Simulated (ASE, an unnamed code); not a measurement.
A thermal frame of MgF2 (rutile type), cell Mg32F64, begun in the crystal structure [in the CHGNet run: it stayed crystalline; mean temperature 294 K (target 300 K); density 3.00 g/cm³, volume +6 % from the start crystal's], from MD with the machine-learned potential CHGNet 0.3.0 in ASE at 300 K. The numbers are results of PBE (plane waves, PAW; the unnamed code), not measurements.

```yaml
plane_wave_cutoff: 420 eV
k-points: Γ only
Fermi-Dirac width: 0.026 eV
spin: not polarised; no spin-orbit coupling
```

A check of the k-sampling: on the last frame of the same run a denser mesh moved the PBE forces by 0.001 eV/Å rms, the static pressure by -0.01 GPa and the free energy by 0 meV/atom.

```xyz
96
Lattice="9.4204 0.0000 0.0000 0.0000 9.4210 0.0000 0.0000 0.0000 12.4191" Properties=species:S:1:pos:R:3:forces:R:3 pbc="T T T"
Mg    0.0069    0.0290   -0.0757  -0.453  -0.339   1.447
Mg    2.3515    2.4582    1.7671  -0.581  -0.368  -0.379
F     1.4324    1.4517    0.2648  -0.479  -0.380  -0.470
F     3.6610    0.9813    1.7066  -0.001   0.169  -0.167
F     0.8484    3.8717    1.8055   0.399  -0.052  -0.301
F     3.2189    3.1576    0.0969  -0.070   0.673   0.185
Mg   -0.0830    0.0603    3.1384   0.047  -0.742   0.510
Mg    2.1774    2.3317    4.7611   0.231  -0.110   0.337
F     1.2646    1.5182    3.2773   0.234   0.088  -0.828
F     3.6041    0.9484    4.6458   0.482  -0.190   0.330
F     0.8295    3.8045    4.8402  -0.191   0.361  -0.731
F     3.3236    3.2642    3.2633  -1.162  -0.603   0.037
Mg   -0.1983   -0.0979    6.2229   0.682   0.511   0.165
Mg    2.1525    2.4882    7.8623  -0.093  -0.676   0.046
F     1.0913    1.5598    6.1583   0.419  -0.361   0.919
F     3.7630    0.9874    7.6808  -0.717   0.202   0.467
F     0.5893    3.7978    7.9826   1.266  -0.540  -0.187
F     2.9092    3.4360    6.2618   0.601  -0.284   0.500
Mg   -0.1388   -0.0617    9.3400  -0.147   0.286  -0.451
Mg    2.1329    2.3305   11.0361   0.681  -0.144  -0.631
F     1.3012    1.4687    9.3815   0.122  -0.102   0.125
F     3.7981    1.0035   10.9001  -0.594   0.053   0.263
F     0.7769    3.6994   10.9808  -0.376   0.802   0.297
F     3.0288    3.3959    9.4957   0.073  -0.164  -0.089
Mg   -0.0981    4.7776    0.2950  -0.080  -0.381  -1.341
Mg    2.1849    7.0957    1.5808   0.773  -0.228   0.461
F     1.4845    5.9876   -0.0417  -0.519   0.365   0.562
F     3.7208    5.7336    1.6222  -0.172  -0.731   0.252
F     0.7123    8.3505    1.6320  -0.078   0.601  -0.460
F     2.9832    8.2007    0.1804   0.017  -0.298  -0.576
Mg   -0.0574    4.7515    3.3255  -0.199   0.259  -0.329
Mg    2.4000    6.9497    4.6861  -0.577   1.054   0.814
F     1.3646    6.2377    3.1347  -0.391  -0.787   0.402
F     3.6908    5.5269    4.7576   0.119  -0.174  -0.100
F     0.9403    8.5068    4.7055  -0.262  -0.028   0.089
F     3.2883    7.9859    3.2830  -0.745  -0.401  -0.661
Mg   -0.0104    4.7275    6.3757  -1.306  -0.546   0.056
Mg    2.3231    7.0818    7.9845  -0.200   0.670  -1.181
F     1.3198    6.0356    6.2856   0.802   0.964   0.011
F     3.6006    5.6318    7.9346   0.390  -0.374   0.083
F     0.8457    8.5678    7.8458   0.552  -0.546  -0.151
F     3.2766    7.8888    6.3238  -0.417  -0.131   0.038
Mg   -0.0382    4.8192    9.5027  -1.057  -0.300   0.174
Mg    2.3052    7.0997   10.9589   0.536   0.378   0.232
F     1.3529    6.2472    9.4886  -0.192  -0.280  -0.167
F     3.8060    5.8162   10.9943   0.084  -0.685   0.177
F     0.9682    8.6258   10.8235  -0.129  -0.386   0.476
F     3.3384    8.0078    9.4643  -0.841  -0.239  -0.205
Mg    4.4817    0.0875    0.1401   0.584   0.070  -1.050
Mg    7.1307    2.3397    1.6039  -0.632  -0.402  -0.075
F     6.1142    1.4345    0.0057  -0.298  -0.308   0.663
F     8.5328    0.9687    1.5903  -0.071  -0.210  -0.174
F     5.4267    3.6122    1.5924   0.756  -0.108   0.897
F     8.0957    3.1619    0.0513  -0.451   0.425   0.229
Mg    4.5828   -0.0268    3.0872   0.279   0.020   1.410
Mg    7.0283    2.4675    4.7466   0.182  -1.035   0.015
F     6.1582    1.1642    3.1327   0.270   1.109  -0.176
F     8.3577    0.8744    4.6789  -0.124   0.171   0.091
F     5.6284    3.7941    4.8037  -0.602  -0.021  -0.263
F     7.9867    3.3156    3.1056  -0.578  -0.384   0.231
Mg    4.6322   -0.0292    6.2155   0.027  -0.193  -0.029
Mg    6.9439    2.3479    7.8289   0.198   0.160  -0.129
F     6.0591    1.3802    6.2384   0.146   0.215  -0.171
F     8.4136    0.9254    7.8375  -0.325   0.037  -0.056
F     5.3337    3.6626    7.9790   0.097   0.367  -0.647
F     7.8634    3.2577    6.3508   0.210   0.207  -0.127
Mg    4.6354    0.0255    9.3732   0.375   0.119  -0.385
Mg    6.9968    2.2637   10.9313   0.050   0.593  -0.571
F     5.9579    1.5128    9.2435   0.293  -0.499   1.078
F     8.4255    0.8540   10.9207  -0.133   0.348  -0.288
F     5.5000    3.7612   11.0828   0.393  -0.270  -0.306
F     7.7909    3.3759    9.4328  -0.008  -0.313   0.182
Mg    4.6393    4.5884    0.1696  -0.588   1.094  -0.251
Mg    6.8572    7.1980    1.6874   0.322  -0.303   0.168
F     5.9535    6.1193    0.2766   0.346  -0.165  -0.560
F     8.3284    5.7231    1.6402   0.269  -0.185   0.341
F     5.2890    8.4307    1.5455   0.671  -0.023   0.136
F     7.7013    8.1243    0.1353   0.514  -0.177  -0.187
Mg    4.6089    4.5814    3.2221   1.068   1.505  -0.043
Mg    6.9772    6.8778    4.7337  -0.280   0.974   0.735
F     5.9874    6.1677    3.2673  -0.214  -0.573  -0.842
F     8.1944    5.3889    4.7715   0.862   0.175   0.108
F     5.4757    8.3347    4.6954   0.312   0.413   0.250
F     8.0070    7.8894    3.3090  -0.504   0.083  -0.331
Mg    4.4721    4.6697    6.3950   0.544   0.065   0.001
Mg    6.9074    6.9027    7.8567   0.208   0.711   0.201
F     6.0312    5.9826    6.3144  -0.154   0.201   0.220
F     8.4187    5.6261    7.8735  -0.053   0.135   0.222
F     5.5255    8.4396    7.8439   0.101  -0.046  -0.166
F     8.0360    7.8097    6.4241  -0.763  -0.196  -0.713
Mg    4.6116    4.6332    9.5625  -0.245   0.263  -0.605
Mg    6.7958    6.9597   11.0119   0.101   0.883   0.113
F     6.0600    6.0290    9.4361  -0.290  -0.149  -0.140
F     8.2920    5.7683   10.9646   1.022  -0.775   0.475
F     5.5116    8.4441   10.9332  -0.346   0.389   0.245
F     7.8291    7.9985    9.3645  -0.024  -0.263   0.228
```

```yaml
free energy on this k-sampling (the code's own zero, not an all-electron total): -113453.0 eV
static pressure (no kinetic part): 0.03 GPa
rms_force_component: 0.487 eV/Å
largest_force: 1.85 eV/Å on atom 79
Kohn-Sham gap at the supercell's Γ point: 6.34 eV
```

Static stress tensor (GPa, compression positive):
```
 0.17  -0.01  -0.12
-0.01  -0.09  -0.13
-0.12  -0.13   0.00
```
